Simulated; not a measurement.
The parent structure is InSb in the rock salt structure (space group Fm-3m, No. 225).

```yaml
crystal:
  lattice:
    - [0.00000, 3.04400, 3.04400]
    - [3.04400, 0.00000, 3.04400]
    - [3.04400, 3.04400, 0.00000]
  atoms:
    - { symbol: Sb, position: [0.00000, 0.00000, 0.00000] }
    - { symbol: In, position: [0.50000, 0.50000, 0.50000] }
```

Cartesian axes are those of the cell as printed.

Calculations: plane-wave PAW DFT at the r2SCAN level (unnamed code 500 eV), spin-orbit coupling left out.

One change was made to it. Results:

```tsv
quantity	base	after
energy relative to the base (free energy F)	0 meV/atom	+1.1 meV/atom
shortest interatomic distance	3.044 Å	3.044 Å
space group	Fm-3m (No. 225)	Immm (No. 71)
pressure	0.0 GPa	0.0 GPa
```

Problem. Which of these changes matches the shifts?
A) biaxial strain +3.01 %, plane normal [001]
B) uniaxial strain ε_zz = −4.21 %
C) biaxial strain +4.18 %, plane normal [001]
D) strain (xx, yy, zz, yz, xz, xy) = (−1.43, +2.42, +0.64, −1.01, −1.46, +0.83) %
E) shear ε_xy = +2.01 %

Solution. E, shear ε_xy = +2.01 %. For comparison, the energy relative to the base in the other runs: biaxial strain +4.18 %, plane normal [001] gives +34 meV/atom; strain (xx, yy, zz, yz, xz, xy) = (−1.43, +2.42, +0.64, −1.01, −1.46, +0.83) % gives +8.1 meV/atom; uniaxial strain ε_zz = −4.21 % gives +22 meV/atom; biaxial strain +3.01 %, plane normal [001] gives +18 meV/atom.

No symmetry-breaking start was tried, so stability is untested. At zero pressure real InSb has the zinc blende structure, so this rock salt cell is hypothetical.
